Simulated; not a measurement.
Element substitutions in SiC

Start from SiC in the wurtzite structure (space group P6_3mc, No. 186).

```
SiC
1.0
    3.09192     0.00000     0.00000
   -1.54596     2.67768     0.00000
    0.00000     0.00000     5.07421
Si C
2 2
Direct
  0.66667   0.33333   0.00052
  0.33333   0.66667   0.50052
  0.66667   0.33333   0.62468
  0.33333   0.66667   0.12468
```

Each row replaces one element on all its sites; cell and atoms are relaxed.

Level of theory: PBE, scalar-relativistic without spin-orbit coupling, earlier PAW set.

Problem. Only one of these changes the space group of the base. Which?
A) Si → Mn
B) C → Te
C) Si → Pb

Solution. A, Si → Mn. Computed: Si → Mn: P6_3/mmc (No. 194); Si → Pb: P6_3mc (No. 186); C → Te: P6_3mc (No. 186)

The magnetic state is the one reached from the starting moments; the real material's order can differ, and small cells can't hold many antiferromagnetic ones. Stability against distortions was not tested. As relaxed here, MnC, PbC and SiTe are hypothetical phases, not in the database extracts checked. Spin-polarised in the final run: MnC; the other runs are not. MnC and SiTe both changed shape markedly on relaxing: MnC left the wurtzite structure type, and SiTe may have left it too, though it keeps the space group.
